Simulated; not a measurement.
WSe2 under a change: uniaxial strain ε_xx = +1.20 %

Base system: WSe₂ (space group P6_3/mmc, No. 194; a = 3.279 Å, c = 12.786 Å; layered, stacked along the Cartesian z axis). Axes: x lies along a and z along c of the hexagonal cell.

The change: uniaxial strain ε_xx = +1.20 %, all other strain components held at zero, atoms relaxed at fixed cell.

The values are results of PBE-D3(BJ), PAW, 420 eV (no spin-orbit coupling), not measurements. Settings: 12×12×3 k-points, 0.05 eV Fermi–Dirac smearing.

* **Volume per atom**: 20.08 Å³ (base 19.84 Å³)
* **Space group**: Cmcm (No. 63) (base P6_3/mmc (No. 194))
* **Shortest interatomic distance**: 2.533 Å (base 2.534 Å)
* **Energy relative to the base (free energy F)**: +1.7 meV/atom
* **Pressure (mean of the normal stresses, compression positive)**: -9.5 kbar (base 0.0 kbar)
* **Band gap**: 0.88 eV (base 0.87 eV)
* **Gap character**: indirect, Γ → Σ₀–Γ (47 % along)
* **Smallest direct gap**: 1.49 eV (base 1.57 eV)
* **Electron mass**: 0.47 mₑ along x, 0.53 mₑ along y, 0.41 mₑ along z (off the special points)
* **Hole mass**: 0.63 mₑ along x, 0.72 mₑ along y, 1.4 mₑ along z (at Γ) (base 1.3 mₑ along c, 0.70 mₑ across (at Γ))
* **Valence-band top at Γ (three highest levels, from the VBM)**: 0.00, -0.95, -1.14 eV (base 0.00, -0.96, -1.20 eV)
* **Stress (xx, yy, zz, yz, xz, xy; compression positive)**: (-2.29, -0.44, -0.13, 0.00, 0.00, 0.00) GPa

Final structure:

```
CELL_PARAMETERS angstrom
      3.31839     0.00000     0.00000
     -1.65919     2.83973     0.00000
      0.00000     0.00000    12.78623
ATOMIC_POSITIONS crystal
  W  0.66635 0.33271 0.75000
  W  0.33365 0.66729 0.25000
  Se 0.66780 0.33560 0.38117
  Se 0.33220 0.66440 0.88117
  Se 0.33220 0.66440 0.61883
  Se 0.66780 0.33560 0.11883
```

Spin-orbit coupling, missing from the scalar runs, can matter with W. Effective masses come from finite differences of ±0.01 Å⁻¹. Whether these cells are dynamically stable was not tested. Labels are those of the standard path for the cell's own space group.
